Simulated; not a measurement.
Consider Mg₂Sn (space group Fm-3m, No. 225; a = 6.818 Å; relaxed with 0.1 eV smearing). Axes: x, y, z lie along the cube axes.

Calculations: PBE (plane waves to 420 eV, PAW, no spin-orbit coupling).

One thing is altered: biaxial strain +2.05 %, plane normal [001], relaxed out of plane (Cartesian); in-plane vectors clamped, the third vector and the atoms free.

### Question
What does the calculation give for the energy relative to the base after the change?

### Answer
The energy goes up by 5.0 meV/atom.

### Question
Predict the new ratio −ε⊥/ε∥.

### Answer
The ratio −ε⊥/ε∥ is 0.74.

No phonon test of stability was made.

The program is a quantum-chemistry and plane-wave code.
